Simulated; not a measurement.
## Ag: response to strain

Consider Ag in the fcc (Cu type) structure (space group Fm-3m, No. 225; relaxed with 0.1 eV smearing).

```xyz
1
Lattice="0.0000 2.0745 2.0745 2.0745 0.0000 2.0745 2.0745 2.0745 0.0000" Properties=species:S:1:pos:R:3 pbc="T T T"
Ag     0.0000     0.0000     0.0000
```

Cartesian axes are those of the cell as printed.

Strains are applied to the cell and any free atomic positions relax; under biaxial strain the out-of-plane vector relaxes too.

Computed with an electronic-structure code, PBE, PAW, cutoff 420 eV, no spin-orbit coupling, earlier PAW set.

Candidates:
(a) biaxial strain −4.84 %, plane normal [001], relaxed out of plane
(b) biaxial strain −2.40 %, plane normal [001], relaxed out of plane
(c) isotropic strain +0.23 %
(d) isotropic strain −0.58 %

Notes on the quantities. energy relative to the base: free energy F.

Question: Order them by energy relative to the base, lowest first.

Answer: (c) isotropic strain +0.23 % (+0.2 meV/atom), (d) isotropic strain −0.58 % (+1.6 meV/atom), (b) biaxial strain −2.40 %, plane normal [001], relaxed out of plane (+5.4 meV/atom), (a) biaxial strain −4.84 %, plane normal [001], relaxed out of plane (+27 meV/atom)

No phonon test of stability was made.
